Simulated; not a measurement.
Strongest site found for F on several surfaces, against ½ F2(g).

Level of theory: PBE (plane waves to 420 eV, PAW).

Counted are starts at which the adsorbate stayed whole and on top. Thin slabs; no dispersion, zero-point or thermal terms; negative values mean binding.

```tsv
surface, area an adsorbate	bonded to	E_ads (eV)	shortest bond to the host (Å)
rock-salt TiC (100) (C + Ti on top), 19 Å²	Ti	-2.68	1.78
rock-salt MgO (100) (Mg + O on top), 36 Å²	Mg	-1.02	1.95
wurtzite ZnO (10-10) (O + Zn on top), 35 Å²	2 Zn	-1.54	2.02
fcc Cu (100), 26 Å²	2 Cu	(withheld)	1.96
fcc Ag (111), 30 Å²	3 Ag	-2.42	2.33
rock-salt TiC (100) (C + Ti on top), 38 Å²	Ti	-2.83	1.81
rock-salt TiC (100) (C + Ti on top), 9 Å²	Ti	(withheld)	1.76
monolayer 1H MoS2 basal plane, 79 Å²	S	-0.47	1.85
fcc Pt (111), 14 Å²	Pt	-1.68	1.94
```

Q: Fill in the missing entries.

A: 
- fcc Cu (100), 26 Å², E_ads (eV): -2.92
- rock-salt TiC (100) (C + Ti on top), 9 Å², E_ads (eV): -2.40
